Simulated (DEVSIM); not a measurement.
System: Co/Ta2O5/p-Ge capacitor, at 300 K.

Layer 1 from the left is Ta2O5, thickness (nm) 2.60. Layer 2 from the left is Ge, thickness (nm) 3200, Na (cm⁻³) 3.5e16.

Metal gate on the left, work function 5 eV. Fixed charge at the semiconductor interface 9.1e10 cm⁻² (in units of +e); no interface traps.

This is a model device: material constants are rounded textbook-type values typed into the input, and sizes, dopings and lifetimes were drawn at random. Values at 300 K.

Ta2O5: gap (eV) 4.4, affinity (eV) 3.3, permittivity 24. Ge: gap (eV) 0.664, affinity (eV) 4, permittivity 16, Nc (cm⁻³) 1.04e19, Nv (cm⁻³) 6e18.

Simulated with DEVSIM: 1D Poisson equation in equilibrium, Boltzmann statistics, complete ionisation; no quantum confinement or tunnelling. Metal contacts follow the ideal Schottky-Mott rule: no Fermi-level pinning, no interface dipoles.

### Question
What does the simulation give for the minimum of the low-frequency capacitance?

### Answer
minimum of the low-frequency capacitance 0.125 μF/cm².
